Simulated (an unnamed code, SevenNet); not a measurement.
For PbI₂ (P6₃mc, No. 186), the machine-learned potential SevenNet-0 (trained on PBE and PBE+U data) gives:

- lattice parameter a = 4.677 Å
- lattice parameter c = 15.930 Å

### Question
What does LDA (PAW; the unnamed code) give for the same quantities?

### Answer

- lattice constant a: 4.465 Å (decreases by 4.5 %)
- lattice parameter c: 13.641 Å (falls by 14 %)

Changes are worked out from the printed values.

Unless a cell is named, each level is at its own relaxed cell (SevenNet-0 50.30, LDA 39.25 Å³/atom).

Levels without +SOC leave out spin–orbit coupling, which shifts energies and cells of such heavy elements.

Caveats: LDA has no dispersion term either, though it tends to give short spacings of layers, chains or molecules (LDA); the layers and their stacking are the same as in LDA, but the gaps between layers are much wider, as is typical of PBE without a dispersion term (SevenNet-0). The unnamed code's density-functional and Hartree–Fock values are scalar-relativistic unless marked +SOC, with PAW data made under PBE.
